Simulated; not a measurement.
**One structure in several materials: (110) film, 6 layers, bare, biaxial strain -3.0 %**

The numbers are results of PBE (plane waves to 420 eV, PAW), not measurements.

Model cells with vacuum, each cut from its own PBE crystal and relaxed in the symmetry of the start; in-plane lattice held, smallest surface cell. Spin was allowed only where a name says so.

Scalar-relativistic, no spin-orbit coupling.

```
material              gap (eV)
------------------  ----------
AlSb (zinc blende)  (withheld)
ZnTe (zinc blende)  (withheld)
AlP (zinc blende)         1.02
AlAs (zinc blende)        0.79
```

### Question
Complete the blanks.

### Answer

- AlSb (zinc blende), gap (eV): 0.42
- ZnTe (zinc blende), gap (eV): 1.55
